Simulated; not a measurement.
# What x(Zr) = 0.333, 9 atoms, Immm does to HfO2

Base system: HfO2 in the fluorite structure (space group Fm-3m, No. 225; a = 5.0589 Å).

The other end (x = 1) is ZrO2 in the fluorite structure (space group Fm-3m, No. 225): 10.98 Å³/atom, gap 3.89 eV; this end may not be an ambient phase.

Now apply this change: Zr replaces 33.3 % of the Hf, ordered in a cell of 9 atoms (starting symmetry Immm) and fully relaxed.

All numbers come from r2SCAN (PAW, no SOC), earlier PAW set. k-mesh 11×11×11 (Γ-centred); smearing 0.05 eV (Fermi–Dirac).

```tsv
quantity	base	changed	shift
volume per atom	10.79 Å³	10.85 Å³	+0.06 Å³
density	10.80 g/cm³	9.25 g/cm³	-1.55 g/cm³
shortest interatomic distance	2.191 Å	2.189 Å	-0.0012 Å
band gap	4.30 eV	4.05 eV	-0.25 eV
gap character (in this cell's own zone, which can be folded)	–	direct at X	–
mixing energy	–	0 meV/atom	–
deviation of the volume from the linear (Vegard-type) interpolation	–	0.0 %	–
bowing parameter b of this ordering, from Eg = [1−x] Eg[0] + x Eg[1] − b x [1−x]	–	0.5 eV	–
mean first-shell distances	–	Hf–O 2.192 Å (end compound 2.191 Å), Zr–O 2.201 Å (end compound 2.204 Å)	–
```

Final structure:

```yaml
crystal:
  lattice:
    - [-1.79211, 2.53448, 5.37635]
    - [1.79211, -2.53448, 5.37635]
    - [1.79211, 2.53448, -5.37635]
  atoms:
    - { symbol: Hf, position: [0.33310, 0.33310, 0.00000] }
    - { symbol: Zr, position: [0.00000, 0.00000, 0.00000] }
    - { symbol: Hf, position: [0.66690, 0.66690, 0.00000] }
    - { symbol: O, position: [0.58184, 0.83265, 0.74918] }
    - { symbol: O, position: [0.25164, 0.50000, 0.75164] }
    - { symbol: O, position: [0.91653, 0.16735, 0.74918] }
    - { symbol: O, position: [0.08347, 0.83265, 0.25082] }
    - { symbol: O, position: [0.74836, 0.50000, 0.24836] }
    - { symbol: O, position: [0.41816, 0.16735, 0.25082] }
```

Each cell is one ordered arrangement of few atoms, which overstates ordering effects compared with a random alloy. With Hf present, leaving out spin-orbit coupling can change the band edges. No phonon test of stability was made. This is not the structure that HfO2 has at room temperature and ambient pressure. This is not the structure that ZrO2 has at room temperature and ambient pressure. Labels are those of the standard path for the cell's own space group.
